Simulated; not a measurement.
Start from ZnSe in the zinc blende structure (space group F-43m, No. 216; a = 5.733 Å). Axes: x, y, z lie along the cube axes.

All numbers come from PBE (PAW; 420 eV plane waves; scalar-relativistic without spin-orbit coupling).

Strains are applied to the cell and any free atomic positions relax.

One change was made to it. Results:

The valence-band top at Γ (three highest levels, from the VBM) changes from 0.00, 0.00, 0.00 eV to 0.00, -0.04, -0.04 eV; the valley order (the lowest conduction-band minima on the path, energy above the VBM, named in the base's zone) goes from Γ 1.15 eV; L along ⟨111⟩ 2.49 eV to Γ 1.17 eV; L along [1-11] 2.48 eV; the energy rises by 0.6 meV/atom.

Problem. Which change produced these results?
(A) uniaxial strain ε_zz = +2.00 %
(B) uniaxial strain ε_zz = −2.00 %
(C) uniaxial strain ε_zz = −1.00 %

Solution. C, uniaxial strain ε_zz = −1.00 %. For comparison, the valley order in the other runs: uniaxial strain ε_zz = +2.00 % gives Γ 1.05 eV; L along [111] 2.42 eV; uniaxial strain ε_zz = −2.00 % gives Γ 1.18 eV; L along [1-11] 2.47 eV.

The levels and masses belong to the bands next to the band gap. Stability against distortions was not tested.
